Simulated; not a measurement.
Data:

A slab with vacuum along the third vector:

```xyz
15
Lattice="6.2765 0.0000 0.0000 0.0000 6.2765 0.0000 0.0000 0.0000 32.0000" Properties=species:S:1:pos:R:3 pbc="T T T"
I      0.0000     3.1382     8.2764
I      3.1382     0.0000     8.2764
Sn     3.1382     3.1382     8.3291
Cs     0.0000     0.0000    10.7722
I      3.1382     3.1382    11.2954
I      0.0000     3.1382    14.5530
I      3.1382     0.0000    14.5530
Sn     3.1382     3.1382    14.6087
Cs     0.0000     0.0000    17.1856
I      3.1382     3.1382    17.6417
I      0.0000     3.1382    20.7856
I      3.1382     0.0000    20.7856
Sn     3.1382     3.1382    21.0020
Cs     0.0000     0.0000    23.2040
I      3.1382     3.1382    24.0243
```

Set-up: 15 atoms, Cs3I9Sn3, 15.7 Å thick at the start; mesh 4x4x1; 0.025 eV smearing; dipole correction on; all atoms relaxed; symmetry of the start imposed; no spin, no spin-orbit, no U.

Q: Estimate the surface energy (mean of two unlike faces) that PBE returns for this input.

A: 0.05 J/m^2

Q: Predict the highest filled level below the top vacuum level from PBE.

A: 3.89 eV

Q: Predict the gap of the slab on its k-mesh from PBE.

A: 0.68 eV
